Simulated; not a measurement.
**By hand: formation energy of C3N4 (I-42m) from the elements**

This concerns the formation energy of C3N4 (I-42m) from the elements. Reaction: 3 C (graphite) + 2 N2 (gas) → C3N4 (I-42m). Negative: the products are lower in energy. The value is per atom of the solid.

C3N4 (I-42m), 7 atoms in the cell; this is a structure built by hand that this text hasn't matched to a measured one. Conventional cell: a = b = 3.465 Å, c = 6.900 Å, α = β = γ = 90.00°.

The program with PAW potentials; structures come from PBE+D3(BJ) relaxations, nuclei static, no net charge. The program runs with its default PAW set. Other levels take these structures. The lattices are those relaxed with PBE+D3(BJ), so at other levels the solids can be strained, which adds to the spread. A dispersion term (D3(BJ), or D4 for r2SCAN) was computed beside these levels and is taken off wherever the name lacks it.

Total energies of the cells in eV, at zero smearing width. They compare only within one column; the weights balance every element.

```tsv
cell	atoms	weight	PBE	RPBE
C3N4 (I-42m)	7	+4/3	-2284.46412	-2293.93256
C (graphite)	4	−1	-1003.71719	-1008.87576
N2 (gas)	2	−8/3	-768.02626	-771.50821
```

PBE: 4/3 × (-2284.46412) − (-1003.71719) − 8/3 × (-768.02626) = 5.835 eV; dividing by 9.3333 atoms gives 0.63 eV/atom.

RPBE: 4/3 × (-2293.93256) − (-1008.87576) − 8/3 × (-771.50821) = 7.654 eV; dividing by 9.3333 atoms gives 0.82 eV/atom.

What follows from the PBE value: A formula unit of C3N4 has 7 atoms, so it forms with 0.6252 × 7 = 4.376 eV, or 422.2 kJ/mol at 96.485 kJ/mol per eV.
